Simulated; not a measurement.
Functionals compared on NH2 on the 1x1 (111) surface of fcc Ag, one in a 2x2 cell, started at the site 'hollow Ag-Ag-Ag over Ag at depth 4.7 Å', in the program (plane waves, PAW). The structure was relaxed with PBE; the other rows are single points on it, each with its references at the same level. Cutoff 420 eV (500 eV for r2SCAN).

Model: 19-atom slab, 7.1 Å thick at the start under the adsorbate (thin: gaps and levels are the slab's own), 6x6x1 mesh, Fermi-Dirac 0.1 eV, dipole correction, 8 atoms held, the rest relaxed; symmetry of the start imposed; spin-polarised, no spin-orbit, no U, no dispersion correction. The starting moment vanished. At the end it is bonded to Ag. In PBE it is, or lies within 0.03 eV of, the lowest of the starts that converged. These notes are the PBE run's. r2SCAN: The program's check for a lower electronic state was not made. Adsorption energies are against NH3(g) − ½ H2(g). A negative adsorption energy means that the adsorbate is more stable on the surface than in its reference.

```json
[
 {"functional": "PBE", "adsorption energy (eV)": "1.14", "work function of the top face (eV)": "3.86", "change of the work function (eV)": "-0.58", "magnetic moment of the cell (μB)": "0.00", "rough cost of the single point": "–"},
 {"functional": "RPBE", "adsorption energy (eV)": "[?]", "work function of the top face (eV)": "[?]", "change of the work function (eV)": "[?]", "magnetic moment of the cell (μB)": "0.00", "rough cost of the single point": "roughly 5 core-minutes"},
 {"functional": "r2SCAN", "adsorption energy (eV)": "0.91", "work function of the top face (eV)": "3.87", "change of the work function (eV)": "-0.54", "magnetic moment of the cell (μB)": "0.00", "rough cost of the single point": "around 13 core-minutes (rough)"}
]
```

Problem. Fill in the missing entries.

Solution. 
- RPBE, adsorption energy (eV): 1.34
- RPBE, work function of the top face (eV): 3.73
- RPBE, change of the work function (eV): -0.51

The program is a quantum-chemistry and plane-wave code.
